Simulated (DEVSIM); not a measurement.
System: Cr/ZrO2/p-Si capacitor, at 300 K.

```csv
layer (left to right),material,thickness (nm),Na (cm⁻³)
1,ZrO2,3.40,-
2,Si,1100,2.6e17
```

Metal gate on the left, work function 4.5 eV. Fixed charge at the semiconductor interface -1e10 cm⁻² (in units of +e); no interface traps.

The device is made up for the run: typed textbook-type constants, with dimensions and the other settings drawn at random. Values at 300 K; Nc and Nv go as T^1.5, mobilities as T to minus their exponent, the gap by Varshni's rule with the affinity fixed.

```
parameter         ZrO2        Si
----------------  ----  --------
gap (eV)           5.7     1.124
affinity (eV)      2.6      4.05
permittivity        25      11.7
Nc (cm⁻³)            -   2.86e19
Nv (cm⁻³)            -    3.1e19
Varshni α (eV/K)     -  0.000473
Varshni β (K)        -       636
```

DEVSIM, 1D Poisson equation in equilibrium, Boltzmann statistics, complete ionisation; no quantum confinement or tunnelling. Metal contacts follow the ideal Schottky-Mott rule: no Fermi-level pinning, no interface dipoles.

The temperature was swept, all else fixed.

```csv
temperature (K),flat-band voltage (V),threshold voltage (band bending 2φF) (V),minimum of the low-frequency capacitance (μF/cm²)
250,-0.59,0.40,0.159
300,-0.55,0.37,0.173
350,-0.51,[?],[?]
400,-0.47,0.31,0.192
450,-0.42,0.28,0.213
500,-0.38,0.25,0.230
```

Task: What belongs in the gaps?

Result: 
- 350, threshold voltage (band bending 2φF) (V): 0.34
- 350, minimum of the low-frequency capacitance (μF/cm²): 0.180
